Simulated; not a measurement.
# C on the 1x1 (110) surface of bcc Mo, one in a 2x2 cell, started at the site 'hollow Mo-Mo-Mo'

These are PBE (plane waves to 420 eV, PAW) values and carry that method's errors.

Slab: 17 atoms, 6.5 Å thick at the start under the adsorbate (thin: gaps and levels are the slab's own); k 6x6x1, smearing 0.1 eV, dipole-corrected; 8 atoms held, the rest relaxed; symmetry of the start imposed; no spin, no spin-orbit, no U, no dispersion correction. At the end it is bonded to 4 Mo. In PBE it is, or lies within 0.03 eV of, the lowest of the starts that converged.

```
Quantity                                                                                                                                          Value
--------------------------------------------------------------------------------------  ---------------------------------------------------------------
adsorption energy against an atom of graphite                                                                                                  0.052 eV
work function of the top face                                                                                                                   5.16 eV
change of the work function                                                                                                                     0.57 eV
change of the step from the bottom to the top vacuum level, against the clean slab                                                              0.63 eV
energy released by relaxation                                                                                                                   1.78 eV
height of the binding atom over the mean of the host atoms within 0.3 Å of the top one                                                          1.036 Å
nearest host atoms of the binding atom                                                                         Mo at 1.98 Å, Mo at 1.98 Å, Mo at 2.38 Å
largest move of a host atom                                                                                                                      0.11 Å
note                                                                                    in the relaxation the adsorbate left its starting site by 0.6 Å
cost                                                                                                                       very roughly 14 core-minutes
```

A negative adsorption energy means that the adsorbate is more stable on the surface than in its reference.
